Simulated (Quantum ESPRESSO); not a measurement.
## Worked example: self-consistent single point of CdS (P6_3mc, 12 atoms in the cell) in Quantum ESPRESSO

Method of the run: PBE, GBRV 1.5 ultrasoft (PBE) pseudopotentials (plane waves; Quantum ESPRESSO 7.5).

Input as run:

```fortran
&control
 calculation = 'scf',
 prefix = 'scf',
 outdir = './work',
 pseudo_dir = './',
 verbosity = 'high',
 tprnfor = .true.,
 tstress = .true.,
/
&system
 ibrav = 0,
 nat = 12,
 ntyp = 2,
 ecutwfc = 40,
 ecutrho = 200,
 occupations = 'smearing',
 smearing = 'cold',
 degauss = 0.0147,
/
&electrons
 conv_thr = 1.0d-10,
 mixing_beta = 0.4,
/
ATOMIC_SPECIES
Cd   112.4140  cd_pbe_v1.uspp.F.UPF
S     32.0600  s_pbe_v1.4.uspp.F.UPF
ATOMIC_POSITIONS crystal
Cd    0.0000000000    0.0000000000    0.0000000000
Cd    0.0000000000    0.0000000000    0.5000000000
Cd    0.6666666667    0.3333333333    0.8332500000
Cd    0.3333333333    0.6666666667    0.3332500000
Cd    0.6666666667    0.3333333333    0.1665000000
Cd    0.3333333333    0.6666666667    0.6665000000
S     0.0000000000    0.0000000000    0.8746000000
S     0.0000000000    0.0000000000    0.3746000000
S     0.6666666667    0.3333333333    0.7078500000
S     0.3333333333    0.6666666667    0.2078500000
S     0.6666666667    0.3333333333    0.0415000000
S     0.3333333333    0.6666666667    0.5415000000
K_POINTS automatic
4 4 1  0 0 0
CELL_PARAMETERS angstrom
   4.1934622183     0.0000000000     0.0000000000
  -2.0967311092     3.6316448109     0.0000000000
   0.0000000000     0.0000000000    20.5771430000
```

Log, with long lists cut:

```
     Message from routine setup:
     using ibrav=0 with symmetry is DISCOURAGED, use correct ibrav instead
     G-vector sticks info
     --------------------
     sticks:   dense  smooth     PW     G-vecs:    dense   smooth      PW
     Sum         859     685    199               101029    72097   11141

     bravais-lattice index     =            0
     lattice parameter (alat)  =       7.9245  a.u.
     unit-cell volume          =    2114.7439 (a.u.)^3
     number of atoms/cell      =           12
     number of atomic types    =            2
     number of electrons       =       108.00
     number of Kohn-Sham states=           65
     kinetic-energy cutoff     =      40.0000  Ry
     charge density cutoff     =     200.0000  Ry
     scf convergence threshold =      1.0E-10
     mixing beta               =       0.4000
     number of iterations used =            8  plain     mixing
     Exchange-correlation=  SLA  PW   PBX  PBC
                           (   1   4   3   4   0   0   0)

     crystal axes: (cart. coord. in units of alat)
               a(1) = (   1.000000   0.000000   0.000000 )
               a(2) = (  -0.500000   0.866025   0.000000 )
               a(3) = (   0.000000   0.000000   4.906958 )

     reciprocal axes: (cart. coord. in units 2 pi/alat)
               b(1) = (  1.000000  0.577350 -0.000000 )
               b(2) = (  0.000000  1.154701  0.000000 )
               b(3) = (  0.000000 -0.000000  0.203792 )

     ./cd_pbe_v1.uspp.F.UPF
     Pseudo is Ultrasoft + core correction, Zval = 12.0
     Using radial grid of  889 points,  6 beta functions with:
     Q(r) pseudized with  6 coefficients,  rinner =    1.000   1.000   1.000
                                                       1.000   1.000

     ./s_pbe_v1.4.uspp.F.UPF
     Pseudo is Ultrasoft + core correction, Zval =  6.0
     Using radial grid of  907 points,  6 beta functions with:
   [... lines left out ...]
         6        Cd     tau(   6) = (  0.3333333  0.6666667  0.6665000  )
         7        S      tau(   7) = (  0.0000000  0.0000000  0.8746000  )
         8        S      tau(   8) = (  0.0000000  0.0000000  0.3746000  )
         9        S      tau(   9) = (  0.6666667  0.3333333  0.7078500  )
        10        S      tau(  10) = (  0.3333333  0.6666667  0.2078500  )
        11        S      tau(  11) = (  0.6666667  0.3333333  0.0415000  )
        12        S      tau(  12) = (  0.3333333  0.6666667  0.5415000  )

     number of k points=     4  Marzari-Vanderbilt smearing, width (Ry)=  0.0147
                       cart. coord. in units 2pi/alat
        k(    1) = (   0.0000000   0.0000000   0.0000000), wk =   0.1250000
        k(    2) = (   0.0000000   0.2886751   0.0000000), wk =   0.7500000
        k(    3) = (   0.0000000  -0.5773503   0.0000000), wk =   0.3750000
        k(    4) = (   0.2500000   0.4330127   0.0000000), wk =   0.7500000

     Dense  grid:   101029 G-vectors     FFT dimensions: (  36,  36, 180)

     Smooth grid:    72097 G-vectors     FFT dimensions: (  32,  32, 160)

     Initial potential from superposition of free atoms

     starting charge     104.9995, renormalised to     108.0000

     negative rho (up, down):  1.342E-01 0.000E+00
     Self-consistent Calculation

     iteration #  1     ecut=    40.00 Ry     beta= 0.40
     Davidson diagonalization with overlap

---- Real-time Memory Report at c_bands before calling an iterative solver
           371 MiB given to the printing process from OS
           136 MiB allocation reported by mallinfo(arena+hblkhd)
------------------
     ethr =  1.00E-02,  avg # of iterations =  3.0

     Threshold (ethr) on eigenvalues was too large:
     Diagonalizing with lowered threshold

     Davidson diagonalization with overlap

---- Real-time Memory Report at c_bands before calling an iterative solver
           447 MiB given to the printing process from OS
           157 MiB allocation reported by mallinfo(arena+hblkhd)
------------------
     ethr =  6.07E-04,  avg # of iterations =  2.0

     negative rho (up, down):  1.313E-01 0.000E+00

     total energy              =    -833.34873104 Ry
     estimated scf accuracy    <       0.66857273 Ry

     iteration #  2     ecut=    40.00 Ry     beta= 0.40
     Davidson diagonalization with overlap

   [... lines left out ...]

   [... 8 blocks of this kind left out ...]

     iteration # 12     ecut=    40.00 Ry     beta= 0.40
     Davidson diagonalization with overlap

---- Real-time Memory Report at c_bands before calling an iterative solver
           474 MiB given to the printing process from OS
           184 MiB allocation reported by mallinfo(arena+hblkhd)
------------------
     ethr =  2.38E-13,  avg # of iterations =  5.0

     negative rho (up, down):  1.339E-01 0.000E+00

     WARNING: integrated charge=   108.00024083, expected=   108.00000000

     total energy              =    -833.49303177 Ry
     estimated scf accuracy    <          2.3E-10 Ry

     iteration # 13     ecut=    40.00 Ry     beta= 0.40
     Davidson diagonalization with overlap

---- Real-time Memory Report at c_bands before calling an iterative solver
           474 MiB given to the printing process from OS
           184 MiB allocation reported by mallinfo(arena+hblkhd)
------------------
     ethr =  2.10E-13,  avg # of iterations =  2.0

     negative rho (up, down):  1.339E-01 0.000E+00
     End of self-consistent calculation

          k = 0.0000 0.0000 0.0000 (  8953 PWs)   bands (ev):

    -7.0908  -7.0025  -6.9854  -6.8067  -6.7938  -6.7045  -2.5493  -2.5493
    -2.5467  -2.5316  -2.5316  -2.5129  -2.5129  -2.4826  -2.4826  -2.4666
    -2.4666  -2.4629  -2.4548  -2.4548  -2.4488  -2.1546  -2.1546  -2.1515
    -2.1515  -2.1333  -2.1333  -2.1283  -2.1283  -2.1272  -2.1244  -2.1089
    -2.1089  -2.1002  -2.1002  -1.8005   0.8824   1.7682   1.7813   3.5177
     3.5452   4.3155   4.3155   4.4684   4.4684   4.4836   4.4836   4.8146
     4.8146   4.8219   4.8219   4.9822   5.0033   5.0033   6.0208   7.1580
     7.2411   7.7738   7.8396   7.8942  11.0712  11.1443  11.5069  11.5377
    11.6448

     occupation numbers
     1.0000   1.0000   1.0000   1.0000   1.0000   1.0000   1.0000   1.0000
     1.0000   1.0000   1.0000   1.0000   1.0000   1.0000   1.0000   1.0000
     1.0000   1.0000   1.0000   1.0000   1.0000   1.0000   1.0000   1.0000
     1.0000   1.0000   1.0000   1.0000   1.0000   1.0000   1.0000   1.0000
     1.0000   1.0000   1.0000   1.0000   1.0000   1.0000   1.0000   1.0000
     1.0000   1.0000   1.0000   1.0000   1.0000   1.0000   1.0000   1.0000
     1.0000   1.0000   1.0000   1.0002   1.0004   1.0004   0.0010   0.0000
     0.0000   0.0000   0.0000   0.0000   0.0000   0.0000   0.0000   0.0000
     0.0000

          k = 0.0000 0.2887 0.0000 (  9012 PWs)   bands (ev):

    -6.9135  -6.8494  -6.8322  -6.7055  -6.6924  -6.6306  -2.4916  -2.4864
    -2.4597  -2.4546  -2.4537  -2.4417  -2.4170  -2.4003  -2.3972  -2.3922
    -2.3790  -2.3760  -2.3550  -2.3264  -2.3119  -2.2194  -2.2008  -2.1648
    -2.1551  -2.1541  -2.1427  -2.1323  -2.1313  -2.1151  -2.1101  -2.0965
    -2.0843  -1.9290  -1.9149  -1.6822   1.2010   1.7096   1.7237   2.4620
     2.5056   2.8618   3.0106   3.3044   3.3595   3.7538   3.9541   3.9686
     4.0877   4.2032   4.4022   4.4108   4.6216   4.6495   7.6940   8.1755
     8.3216   8.9364   9.0519   9.1750   9.9529  10.0664  10.5489  10.7427
    11.0762

     occupation numbers
     1.0000   1.0000   1.0000   1.0000   1.0000   1.0000   1.0000   1.0000
   [... lines left out ...]
     the Fermi energy is     5.6619 ev
     WARNING: integrated charge=   108.00024075, expected=   108.00000000
!    total energy              =    -833.49303176 Ry
   [... lines left out ...]

     Forces acting on atoms (cartesian axes, Ry/au):

     atom    1 type  1   force =    -0.00000000    0.00000000   -0.00206245
     atom    2 type  1   force =     0.00000000   -0.00000000   -0.00206245
     atom    3 type  1   force =    -0.00000000   -0.00000000   -0.00169844
     atom    4 type  1   force =     0.00000000    0.00000000   -0.00169844
     atom    5 type  1   force =     0.00000000    0.00000000   -0.00057870
     atom    6 type  1   force =     0.00000000    0.00000000   -0.00057870
     atom    7 type  2   force =     0.00000000   -0.00000000    0.00182015
     atom    8 type  2   force =     0.00000000    0.00000000    0.00182015
     atom    9 type  2   force =     0.00000000    0.00000000    0.00229691
     atom   10 type  2   force =    -0.00000000   -0.00000000    0.00229691
     atom   11 type  2   force =     0.00000000    0.00000000    0.00022252
     atom   12 type  2   force =    -0.00000000   -0.00000000    0.00022252

     Total force =     0.005677     Total SCF correction =     0.000004

     negative rho (up, down):  1.339E-01 0.000E+00
          total   stress  (Ry/bohr**3)                   (kbar)     P=       -0.46
   0.00000808   0.00000000  -0.00000000            1.19        0.00       -0.00
   0.00000000   0.00000808  -0.00000000            0.00        1.19       -0.00
  -0.00000000  -0.00000000  -0.00002554           -0.00       -0.00       -3.76

   JOB DONE.
```

The run converged in 13 iterations.

The starting cell was generated: these elements placed on a structure prototype, without a prior relaxation; it need not be a known phase or ordering of this composition. Its lattice was rescaled by a random factor within 2.5 % of one.

Cost on one core of a shared machine: roughly 70 s.
